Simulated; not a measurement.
Start from HgSe in the zinc blende structure (space group F-43m, No. 216; a = 6.183 Å). Axes: x, y, z lie along the cube axes.

Computed with an electronic-structure code, r2SCAN, PAW, cutoff 500 eV, spin-orbit coupling left out.

For the base:

```
Quantity                        Result
-----------------------------  -------
Shortest interatomic distance  2.678 Å
```

Modification: uniaxial stress, 3 GPa tension along z, with the cell and atoms free to relax against it.

Task: How does this affect the energy relative to the base and shortest interatomic distance?

Result: The energy goes up by 26 meV/atom; the shortest interatomic distance increases by 0.024 Å, from 2.678 Å to 2.702 Å.

The mesh was chosen for an insulator and is coarse for the gapless case. Load acts through the strain it causes; cell and atoms are relaxed under it. Beyond what the load breaks, stability against distortions was not tested. The final runs are not spin-polarised.
